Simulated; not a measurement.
**(Pb,Sn)Se: Pb3SnSe4**

A 32-atom cell of (Pb,Sn)Se started in the rock salt structure, site fractions Pb 0.750, Sn 0.250, short-range order 0.00 in the first shell of the mixed sites (0 is random, a negative value favours unlike neighbours), space group C2/m at the end, an ordered arrangement that its symmetry holds.

The mixing enthalpy is taken against the end members in the rock salt type (which need not be the stable form of SnSe), relaxed in the same cell and mesh, with SnSe held in the symmetric form, which may not be a minimum.

Level of theory: PBE (plane waves to 420 eV, PAW). Scalar-relativistic, without spin–orbit coupling; with elements this heavy it can move edges by tenths of an eV. Its k-point mesh 3×3×3, Fermi–Dirac width 0.01 eV.

```
Property                                                                                                Value
----------------------------------------------------------  -------------------------------------------------
volume per atom                                                                                      29.53 Å³
Pb–Se bonds                                                      3.103 Å on average, from 3.084 to 3.136 (72)
Se–Sn bonds                                                      3.054 Å on average, from 3.048 to 3.060 (24)
mixing enthalpy per site of the mixed sublattice                                                        5 meV
departure of the mean lattice parameter from Vegard's line  under 0.15 %, inside the noise of the relaxations
PBE gap over the mesh and listed points off it                                                        0.15 eV
```

```yaml
crystal:
  lattice:
    - [-6.18331, 6.18244, 6.18244]
    - [6.18165, -6.18252, 6.18087]
    - [6.18165, 6.18087, -6.18252]
  atoms:
    - { symbol: Pb, position: [0.00053, 0.25050, 0.74997] }
    - { symbol: Sn, position: [0.99999, 0.50063, 0.50063] }
    - { symbol: Pb, position: [0.00053, 0.74997, 0.25050] }
    - { symbol: Sn, position: [0.25000, 0.99937, 0.75063] }
    - { symbol: Pb, position: [0.00106, 0.00004, 0.00004] }
    - { symbol: Pb, position: [0.25000, 0.25003, 0.49997] }
    - { symbol: Pb, position: [0.25000, 0.49997, 0.25003] }
    - { symbol: Pb, position: [0.49894, 0.74996, 0.74996] }
    - { symbol: Sn, position: [0.25000, 0.75063, 0.99937] }
    - { symbol: Pb, position: [0.49947, 0.00003, 0.49950] }
    - { symbol: Sn, position: [0.50001, 0.24937, 0.24937] }
    - { symbol: Pb, position: [0.75052, 0.49996, 0.74950] }
    - { symbol: Pb, position: [0.49947, 0.49950, 0.00003] }
    - { symbol: Pb, position: [0.75052, 0.74950, 0.49996] }
    - { symbol: Pb, position: [0.74948, 0.00050, 0.25004] }
    - { symbol: Pb, position: [0.74948, 0.25004, 0.00050] }
    - { symbol: Se, position: [0.49685, 0.75003, 0.24687] }
    - { symbol: Se, position: [0.49427, 0.99997, 0.99997] }
    - { symbol: Se, position: [0.49685, 0.24687, 0.75003] }
    - { symbol: Se, position: [0.75000, 0.49702, 0.25298] }
    - { symbol: Se, position: [0.50000, 0.49683, 0.49683] }
    - { symbol: Se, position: [0.75000, 0.74998, 0.00002] }
    - { symbol: Se, position: [0.75000, 0.00002, 0.74998] }
    - { symbol: Se, position: [0.00000, 0.25317, 0.25317] }
    - { symbol: Se, position: [0.75000, 0.25298, 0.49702] }
    - { symbol: Se, position: [0.00315, 0.50313, 0.99997] }
    - { symbol: Se, position: [0.00573, 0.75003, 0.75003] }
    - { symbol: Se, position: [0.25301, 0.00002, 0.24695] }
    - { symbol: Se, position: [0.00315, 0.99997, 0.50313] }
    - { symbol: Se, position: [0.25301, 0.24695, 0.00002] }
    - { symbol: Se, position: [0.24699, 0.50305, 0.74998] }
    - { symbol: Se, position: [0.24699, 0.74998, 0.50305] }
```
